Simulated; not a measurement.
Input:

```
CELL_PARAMETERS angstrom
      0.01730     2.95591     2.92031
      2.95591     0.01730     2.92031
      2.97321     2.97321     0.00000
ATOMIC_POSITIONS crystal
  In 0.00100 0.00100 0.99900
  P  0.24900 0.24900 0.25100
```

Calculation: r2SCAN with spin-orbit coupling, rigid bands (plane waves, PAW). Condition of this run: uniaxial stress along [110] of -1 GPa (compression positive) (the target of the relaxation). Cell: cell and atoms relaxed with PBEsol, then loaded as said.

What conductivity effective mass do dilute holes have at 300 K?

0.54 (x), 0.54 (y), 0.49 (z) mₑ, from the diagonal of the conductivity tensor on the cubic axes. The xy plane is not isotropic: σxy is large and negative, so holes are much heavier along the stretched [110] axis than perpendicular to it in that plane.

Predict the electron conductivity mass (n e² τ/σ) at 300 K, by direction if it differs.

0.088 (x), 0.088 (y), 0.086 (z) mₑ. Here σxy is small and positive, so electrons are slightly lighter along [110] than perpendicular to it in the xy plane.

And the band gap?

1.03 eV at this level; semilocal functionals usually fall short of the measured gap.

Rigid bands, one relaxation time for all states, no polarons. Geometry: cell and atoms relaxed with PBEsol.
